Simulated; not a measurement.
Starting geometry of a relaxation of a model of amorphous Si$_{24}$O$_{51}$Y$_{2}$, as a machine-learned potential (CHGNet) left it. It is a model cell: composition and starting density were chosen by hand, and all elements were melted together.

```xyz
77
Lattice="10.5137 0.0000 0.0000 0.0000 10.5137 0.0000 0.0000 0.0000 10.5137" Properties=species:S:1:pos:R:3 pbc="T T T"
Si     6.3141     5.5701     9.3765
Si     5.1705     8.3131    10.0193
Si     9.1647     7.6345     1.9660
Si     7.4492     8.7603     5.0902
Si     5.5007     9.5271     7.3479
Si     3.0743     7.9051     7.8493
Si     1.8834     9.7482     4.5126
Si     1.4800    10.3595     7.1926
Si     2.7090     2.2945     8.2352
Si     1.6325     6.7221     5.5916
Si     9.3480     6.2855     4.7589
Si     4.8087     2.0152     6.4223
Si     6.2036     3.3365     4.1781
Si     0.8612     8.6391     0.4838
Si     8.0577     3.3856     9.2345
Si     1.1174     2.7344     2.0073
Si     9.8367     0.3682     5.2218
Si     6.0726     8.2565     2.4473
Si     6.6929     4.2569     6.9349
Si     3.9395     3.7575     2.1090
Si     5.1948     2.9106    10.0349
Si     0.4694     3.7958     9.7341
Si     0.0215     6.5736    10.3281
Si     9.1423     3.1348     4.0414
O      7.6059     2.8642     3.4701
O      2.6246     2.9519     2.7450
O      4.0171     2.1063     9.2219
O      6.5862     4.4448     5.3346
O      5.1291     0.5343     6.9630
O      6.3405     9.0535     3.8899
O      1.7002     3.4542     8.7287
O      4.2938     8.5121     6.9404
O      8.0577     3.6073     7.5932
O      5.6060     3.1114     7.3224
O      1.8291     0.9457     8.3262
O      8.6153     9.8752     4.8820
O     10.3410     3.0082     2.9570
O      5.3659     2.1039     4.8889
O      6.1700     7.0211    10.0544
O      1.3313     7.0037     0.8424
O      5.1143     4.5227     9.7920
O      5.0990     7.0469     2.7419
O      6.7787     2.4301     9.7913
O      9.5800     2.9236     9.6074
O      0.0446     8.0778     9.6464
O      0.5024     0.0432     4.1232
O      8.0378     7.2131     5.1669
O      2.4201     0.0447     5.8452
O      7.7027     4.8595     9.8677
O      1.5117     8.2799     5.0762
O     10.4310     0.0275     6.7237
O      2.8946     9.5935     3.2574
O      7.6123     8.0813     1.9293
O      0.0440     6.3572     5.8506
O      1.8380     8.9560     7.9082
O      9.4003     1.9479     5.1534
O      0.1618     5.3503     9.3184
O      9.7553     6.9609     3.3245
O      9.2877     6.4459     0.8378
O      4.6316     2.5808     1.0693
O      3.2576     2.4876     6.7033
O      3.7531     7.7200     9.3670
O      2.3475     5.9429     4.3833
O      2.1723     9.4997     0.3911
O      3.4472     5.1079     1.4592
O      5.2433     9.0011     1.0533
O     10.1606     8.9078     1.5870
O      6.8158     9.0369     6.5595
O      1.2715     1.2480     1.4413
O      0.9414     3.7943     0.7681
O      9.1285     4.6751     4.5792
O      5.1507     4.0034     3.1641
O      6.3331     5.6472     7.7259
O      2.4621     6.6182     7.0369
O      5.7270     9.4520     8.9814
Y      3.1863     0.3956     1.5498
Y      2.9729     6.8450     2.5644
```

Calculation: PBE, scalar-relativistic without spin-orbit coupling (plane waves to 420 eV, PAW). Sampling: the zone centre alone; Fermi-Dirac width 0.02 eV; no spin polarisation. The cell may change its volume and shape.

Bonds are counted up to Si-Si 2.60 Å, Si-O 1.92 Å, Si-Y 3.09 Å, O-O 1.58 Å, O-Y 2.82 Å, Y-Y 3.74 Å. Two cations that share two anions don't count as bonded, nor two that share one unless they lie closer than Si-Si 2.38 Å, Si-Y 3.01 Å, Y-Y 3.64 Å.

Problem. What does the relaxation do?

Solution. The energy falls by 13 meV/atom in 18 steps, and the largest force component goes from 0.40 to 0.016 eV/Å. The calculation finished and met its thresholds. The volume changes by +3.3 %, to 1200.0 Å³ (the energy change holds a step of up to some meV/atom where a fresh plane-wave basis is taken at the new cell). Stress components of up to 0.1 GPa stay. Mean coordination at one set of cut-offs (metal atoms count anions alone where O, N, F or Cl are present): Si 4.00 to 4.00, O 2.04 to 2.06, Y 4.00 to 4.50.

Problem. How do the atoms move (Å, apart from the cell's own change and a common shift)?

Solution. 
```csv
atom,dx,dy,dz
O50,0.49,-0.07,-0.42
O52,0.12,0.55,0.07
O53,-0.09,-0.49,0.06
O69,-0.39,0.11,0.04
O54,0.18,0.31,-0.10
O75,0.27,-0.21,-0.08
Y76,-0.31,0.15,-0.05
O37,0.00,0.34,0.03
O58,0.13,-0.27,-0.12
O47,0.18,0.20,-0.17
O25,0.02,0.26,0.18
O29,0.23,0.06,0.19
Si3,-0.02,-0.28,-0.07
O64,-0.27,0.05,0.11
O74,0.22,0.18,-0.08
O67,-0.17,-0.23,-0.04
O71,0.11,0.11,0.24
O36,-0.13,0.25,-0.05
Y77,-0.10,-0.25,0.08
Si10,0.23,0.08,-0.09
O32,-0.01,0.25,0.02
O26,-0.02,-0.19,-0.15
O42,-0.19,0.15,0.02
O38,0.14,0.03,0.20
Si24,0.08,0.20,0.11
O30,0.07,0.02,-0.23
O63,0.08,-0.18,0.11
O56,0.18,0.08,-0.10
O72,-0.12,-0.12,0.13
O61,-0.02,-0.20,0.06
O73,-0.18,-0.04,0.10
Si4,0.04,0.12,-0.15
O59,0.05,-0.16,-0.11
O68,-0.01,-0.01,-0.19
O62,0.02,0.19,-0.05
O66,0.13,-0.07,-0.13
Si19,-0.16,0.04,0.09
Si13,-0.03,0.06,0.18
O28,-0.12,0.07,0.12
O39,-0.08,-0.15,0.06
O34,-0.14,0.07,0.09
O31,-0.07,-0.16,-0.02
Si14,-0.15,-0.08,-0.01
O65,-0.07,-0.13,0.08
Si6,0.04,0.15,-0.05
Si1,-0.12,-0.09,0.07
Si16,-0.15,0.07,-0.02
O46,-0.05,-0.15,0.02
Si11,0.13,0.08,-0.04
O55,-0.13,-0.03,-0.08
Si12,0.07,-0.02,0.13
Si5,0.14,0.02,-0.02
Si2,0.12,-0.04,-0.06
Si7,0.12,0.06,-0.03
Si9,-0.02,-0.13,0.03
O45,-0.10,-0.09,-0.02
O27,-0.03,-0.06,0.12
O35,0.05,-0.12,0.01
O41,-0.10,-0.06,0.06
Si20,-0.02,-0.13,0.01
O51,-0.06,0.09,-0.04
Si18,-0.05,-0.07,-0.08
O33,-0.09,0.03,0.07
O48,-0.03,-0.09,0.05
O49,-0.05,-0.08,0.04
Si23,0.06,-0.06,-0.06
O57,0.09,-0.02,-0.04
Si17,-0.01,0.07,-0.06
O60,0.07,0.01,0.04
Si21,-0.02,-0.01,0.06
O40,0.04,-0.01,-0.04
Si15,-0.04,-0.01,0.03
O70,0.01,0.03,-0.04
Si8,-0.05,0.00,-0.01
Si22,0.00,0.00,-0.03
O44,0.01,0.03,0.00
O43,0.01,0.01,0.03
```
